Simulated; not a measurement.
# HfO2: response to strain

Start from HfO2 in the fluorite structure (space group Fm-3m, No. 225; a = 5.0976 Å). Axes: x, y, z lie along the cube axes.

Strains are applied to the cell and any free atomic positions relax; under biaxial strain the out-of-plane vector relaxes too.

Calculations: unnamed code, PBE, PAW, cutoff 420 eV, no spin-orbit coupling.

| change | ratio −ε⊥/ε∥ | band gap | gap character |
|---|---|---|---|
| base | – | 3.75 eV | – |
| biaxial strain −3.00 %, plane normal [001], relaxed out of plane | 0.39 | 3.45 eV | indirect, X → Γ |
| biaxial strain −2.50 %, plane normal [001], relaxed out of plane | 0.38 | 3.54 eV | indirect, X → Γ |
| biaxial strain −2.00 %, plane normal [001], relaxed out of plane | 0.38 | 3.62 eV | indirect, X → Γ |
| biaxial strain −1.00 %, plane normal [001], relaxed out of plane | 0.36 | 3.73 eV | direct at X |
| biaxial strain −0.50 %, plane normal [001], relaxed out of plane | – | 3.74 eV | direct at X |
| biaxial strain +0.50 %, plane normal [001], relaxed out of plane | – | 3.68 eV | direct at M |
| biaxial strain +1.00 %, plane normal [001], relaxed out of plane | 0.34 | 3.61 eV | direct at M |
| biaxial strain +2.00 %, plane normal [001], relaxed out of plane | 0.33 | 3.46 eV | indirect, M → Γ |
| biaxial strain +3.00 %, plane normal [001], relaxed out of plane | 0.31 | 3.27 eV | indirect, M → Γ |

With Hf present, leaving out spin-orbit coupling can change the band edges. Whether these cells are dynamically stable was not tested. This is not the structure that HfO2 has at room temperature and ambient pressure. Labels are those of the standard path for the cell's own space group.
